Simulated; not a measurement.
A periodic model of amorphous Si16La2O33 on rock-salt TiN (001): The frame is taken from a snapshot of dynamics held at 1440 K (mean kinetic temperature of the stretch 1348 K), run with the CHGNet potential and a short-range wall. O and N atoms were pushed apart under 1.9 Å during the dynamics, to hinder bonds among them. The film was packed at a set density and make-up, and crystal atoms are held in the hot stages. The stretch lasted under a few ps.

```
CELL_PARAMETERS angstrom
      8.49380     0.00000     0.00000
      0.00000     8.49380     0.00000
      0.00000     0.00000    19.56222
ATOMIC_POSITIONS crystal
  N  0.27032 0.98792 0.01018
  N  0.99762 0.23419 0.01524
  N  0.28703 0.50342 0.02420
  N  0.02781 0.75851 0.01844
  N  0.74652 0.98781 0.02373
  N  0.49488 0.25609 0.02057
  N  0.75817 0.49077 0.00517
  N  0.53399 0.73852 0.01175
  N  0.26916 0.26960 0.12872
  N  0.03628 0.00742 0.13257
  N  0.26542 0.77158 0.13439
  N  0.01439 0.50434 0.12762
  N  0.79283 0.24588 0.11966
  N  0.52910 0.01958 0.14229
  N  0.76962 0.76547 0.12035
  N  0.54146 0.52454 0.11994
  N  0.28371 0.99855 0.24421
  N  0.02344 0.25502 0.25301
  N  0.28461 0.50788 0.23572
  N  0.06385 0.75617 0.22985
  N  0.76966 0.01166 0.22858
  N  0.51653 0.26231 0.23289
  N  0.78039 0.51173 0.23563
  N  0.53553 0.76938 0.24606
  N  0.25702 0.25494 0.35192
  N  0.01462 0.00467 0.33980
  N  0.29339 0.75858 0.36112
  N  0.02305 0.50162 0.34671
  N  0.77865 0.23283 0.33621
  N  0.51837 0.00315 0.33963
  N  0.79454 0.73177 0.34058
  N  0.54419 0.51583 0.33814
  Ti 0.02814 0.98728 0.02853
  Ti 0.26546 0.25342 0.02421
  Ti 0.03372 0.52460 0.02784
  Ti 0.27119 0.76177 0.03413
  Ti 0.52542 0.99069 0.02184
  Ti 0.76296 0.25568 0.02600
  Ti 0.52663 0.50590 0.99606
  Ti 0.77404 0.74169 0.00503
  Ti 0.02945 0.23937 0.13875
  Ti 0.29220 0.01641 0.11709
  Ti 0.01515 0.76179 0.13269
  Ti 0.29390 0.51701 0.11929
  Ti 0.54032 0.24970 0.13079
  Ti 0.77169 0.99412 0.12220
  Ti 0.54508 0.76682 0.12657
  Ti 0.76323 0.49934 0.11338
  Ti 0.01624 0.99503 0.23571
  Ti 0.26771 0.23237 0.23101
  Ti 0.02959 0.50264 0.24597
  Ti 0.28064 0.74623 0.24078
  Ti 0.55022 0.02354 0.24550
  Ti 0.79752 0.26114 0.23757
  Ti 0.53917 0.49431 0.24020
  Ti 0.81181 0.73297 0.24094
  Ti 0.00818 0.24583 0.34680
  Ti 0.27000 0.02051 0.35558
  Ti 0.05782 0.78216 0.35354
  Ti 0.29145 0.47571 0.35142
  Ti 0.53226 0.23555 0.33614
  Ti 0.76231 0.00843 0.35018
  Ti 0.50735 0.75498 0.34127
  Ti 0.78825 0.49006 0.35028
  Si 0.33141 0.44167 0.85599
  Si 0.52152 0.60568 0.54210
  Si 0.96264 0.23863 0.67614
  Si 0.87670 0.54462 0.92809
  Si 0.03520 0.47666 0.43659
  Si 0.94145 0.88232 0.71869
  Si 0.03226 0.23717 0.92802
  Si 0.29543 0.36429 0.60356
  Si 0.68647 0.65873 0.68333
  Si 0.79144 0.36855 0.78130
  Si 0.45045 0.28444 0.74110
  Si 0.20563 0.76464 0.80104
  Si 0.30215 0.20925 0.47740
  Si 0.41644 0.92588 0.70550
  Si 0.91445 0.90666 0.86062
  Si 0.83375 0.74487 0.43188
  La 0.22357 0.81260 0.53961
  La 0.71084 0.23349 0.51915
  O  0.32410 0.19743 0.56767
  O  0.79987 0.91995 0.46203
  O  0.01156 0.05135 0.69356
  O  0.80648 0.25781 0.62254
  O  0.19459 0.04164 0.46420
  O  0.92310 0.09622 0.90471
  O  0.30971 0.32324 0.78947
  O  0.08795 0.83750 0.85971
  O  0.23753 0.40903 0.46201
  O  0.13030 0.33926 0.65040
  O  0.44283 0.37850 0.66538
  O  0.83296 0.93736 0.78765
  O  0.34601 0.52568 0.57654
  O  0.54406 0.77569 0.71964
  O  0.19532 0.32741 0.90954
  O  0.47178 0.17605 0.43660
  O  0.74134 0.50993 0.73459
  O  0.62447 0.59534 0.61107
  O  0.10035 0.78338 0.72759
  O  0.83262 0.78430 0.66192
  O  0.92213 0.32614 0.45366
  O  0.42370 0.10633 0.70244
  O  0.33416 0.89076 0.78048
  O  0.49990 0.46263 0.90033
  O  0.98922 0.63827 0.46901
  O  0.82360 0.45391 0.86174
  O  0.25749 0.59391 0.82493
  O  0.80273 0.73906 0.89403
  O  0.61932 0.27872 0.77884
  O  0.59937 0.46157 0.49646
  O  0.96215 0.30310 0.75586
  O  0.44804 0.74162 0.48616
  O  0.31059 0.87042 0.63148
```

The numbers are results of PBE, scalar-relativistic without spin-orbit coupling (plane waves to 420 eV, PAW), not measurements. Sampling: a 2×2×1 Γ-centred mesh; Fermi-Dirac width 0.1 eV; no spin polarisation.

Question: What static pressure (without the ions' kinetic part) does the frame have on this sampling and cutoff?

Answer: 2.51 GPa

Question: What forces act on the atoms?

Answer: 
| atom | Fx | Fy | Fz |
|---|---|---|---|
| N1 | -0.03 | 1.52 | 0.27 |
| N2 | 2.45 | 0.79 | 0.09 |
| N3 | -1.41 | 0.56 | -1.60 |
| N4 | 0.37 | -0.27 | 0.65 |
| N5 | 2.44 | 1.20 | -1.83 |
| N6 | 2.49 | -0.64 | -0.18 |
| N7 | 1.34 | 0.35 | -0.22 |
| N8 | -0.93 | 1.32 | 0.25 |
| N9 | 1.03 | -1.16 | -0.61 |
| N10 | -0.66 | -0.82 | -1.33 |
| N11 | 1.87 | -1.16 | -0.91 |
| N12 | 0.92 | 0.06 | 0.30 |
| N13 | -1.38 | 0.90 | 2.52 |
| N14 | -0.24 | -1.63 | -3.81 |
| N15 | 1.46 | -2.37 | 0.58 |
| N16 | -1.89 | -1.32 | 0.73 |
| N17 | -0.68 | 0.97 | -0.19 |
| N18 | 1.72 | -0.45 | -4.38 |
| N19 | 0.20 | -0.87 | 0.97 |
| N20 | -4.22 | -0.61 | 3.39 |
| N21 | 2.24 | -0.71 | 2.39 |
| N22 | 1.32 | -0.38 | 0.91 |
| N23 | 0.50 | -2.02 | 0.08 |
| N24 | 0.02 | -1.38 | -1.89 |
| N25 | 1.16 | -0.90 | -1.33 |
| N26 | 0.63 | -0.37 | 1.67 |
| N27 | -1.82 | -0.34 | -0.80 |
| N28 | 1.95 | 0.11 | 2.78 |
| N29 | -1.69 | 1.69 | 2.39 |
| N30 | 0.58 | -1.39 | 2.24 |
| N31 | 0.41 | 2.65 | 1.09 |
| N32 | -1.33 | -1.25 | 1.61 |
| Ti33 | -0.11 | 0.00 | -0.33 |
| Ti34 | 1.54 | 0.03 | 0.67 |
| Ti35 | 0.56 | -0.38 | -0.20 |
| Ti36 | 0.51 | -0.51 | -1.96 |
| Ti37 | -1.85 | 0.49 | 0.74 |
| Ti38 | -1.46 | -1.24 | -2.17 |
| Ti39 | -1.84 | -0.29 | 1.12 |
| Ti40 | -0.64 | 1.73 | 2.45 |
| Ti41 | -0.56 | 1.60 | -0.86 |
| Ti42 | -0.86 | -0.90 | 2.50 |
| Ti43 | 0.33 | -0.81 | -1.79 |
| Ti44 | 0.20 | -0.59 | 3.74 |
| Ti45 | -1.87 | 1.10 | -0.87 |
| Ti46 | 0.07 | 1.39 | 1.55 |
| Ti47 | -1.93 | -0.14 | 0.78 |
| Ti48 | 1.58 | 1.12 | 1.13 |
| Ti49 | 0.87 | 0.98 | 0.18 |
| Ti50 | 0.02 | 1.67 | 1.51 |
| Ti51 | 0.86 | 0.62 | -2.29 |
| Ti52 | 1.27 | 1.08 | -0.61 |
| Ti53 | -1.86 | -1.95 | -3.73 |
| Ti54 | -2.73 | 0.16 | -2.03 |
| Ti55 | -0.89 | 1.23 | -0.92 |
| Ti56 | -1.68 | 2.14 | -0.22 |
| Ti57 | 1.01 | -2.12 | 0.38 |
| Ti58 | 0.62 | -0.38 | -0.89 |
| Ti59 | 0.01 | -0.93 | -3.19 |
| Ti60 | 0.08 | 1.40 | -1.66 |
| Ti61 | -0.57 | 2.40 | 1.63 |
| Ti62 | 1.55 | -1.48 | -0.49 |
| Ti63 | 2.21 | 0.19 | 1.49 |
| Ti64 | -3.18 | -0.32 | -1.20 |
| Si65 | 0.73 | -3.19 | 3.20 |
| Si66 | -1.03 | -2.14 | -3.16 |
| Si67 | 1.58 | -0.19 | -2.32 |
| Si68 | 0.48 | -0.18 | -1.34 |
| Si69 | 2.33 | -3.23 | -0.52 |
| Si70 | -0.88 | 1.13 | -1.17 |
| Si71 | -0.39 | 3.34 | 1.30 |
| Si72 | -0.02 | -2.06 | 6.31 |
| Si73 | -0.84 | 1.18 | 1.08 |
| Si74 | -0.59 | 1.73 | 3.52 |
| Si75 | 1.27 | -1.87 | -5.66 |
| Si76 | -1.53 | 1.57 | -1.47 |
| Si77 | 0.23 | -0.83 | -0.75 |
| Si78 | -1.54 | -4.95 | -1.02 |
| Si79 | -2.32 | -0.74 | 3.01 |
| Si80 | -2.88 | -0.85 | 0.22 |
| La81 | -1.42 | 0.05 | -2.16 |
| La82 | -0.74 | -0.53 | -1.13 |
| O83 | 0.26 | -0.01 | -3.67 |
| O84 | -0.23 | 0.78 | -0.48 |
| O85 | -0.69 | 0.70 | -1.52 |
| O86 | 2.78 | -0.37 | 2.72 |
| O87 | 1.04 | 1.61 | 0.12 |
| O88 | -0.90 | -4.28 | -2.79 |
| O89 | -0.19 | 0.44 | 1.86 |
| O90 | 1.39 | -0.18 | 0.04 |
| O91 | -1.77 | -0.73 | 0.31 |
| O92 | -1.09 | -0.28 | -1.05 |
| O93 | -0.52 | -0.89 | 2.11 |
| O94 | 0.70 | -0.63 | -1.01 |
| O95 | -0.04 | 4.56 | -2.81 |
| O96 | 1.81 | -0.31 | -1.48 |
| O97 | 2.04 | 0.27 | -1.13 |
| O98 | -0.49 | 0.91 | 2.90 |
| O99 | -0.58 | 4.43 | -2.95 |
| O100 | 0.83 | 1.12 | 0.19 |
| O101 | -0.14 | -2.22 | 1.84 |
| O102 | 0.01 | -0.05 | 1.35 |
| O103 | 0.82 | 0.59 | -0.08 |
| O104 | 1.27 | 2.53 | 0.91 |
| O105 | 0.45 | 0.58 | 0.97 |
| O106 | -2.77 | -0.02 | -1.80 |
| O107 | 1.23 | 3.25 | 2.79 |
| O108 | -1.23 | -2.93 | -4.48 |
| O109 | -0.68 | 1.66 | -0.22 |
| O110 | 1.28 | 2.23 | 0.46 |
| O111 | 1.11 | -0.90 | 0.82 |
| O112 | -0.30 | 0.51 | 0.83 |
| O113 | -1.90 | 0.03 | 0.48 |
| O114 | 1.36 | -1.04 | 2.74 |
| O115 | 2.61 | 1.11 | 3.82 |
(forces in eV/Å)
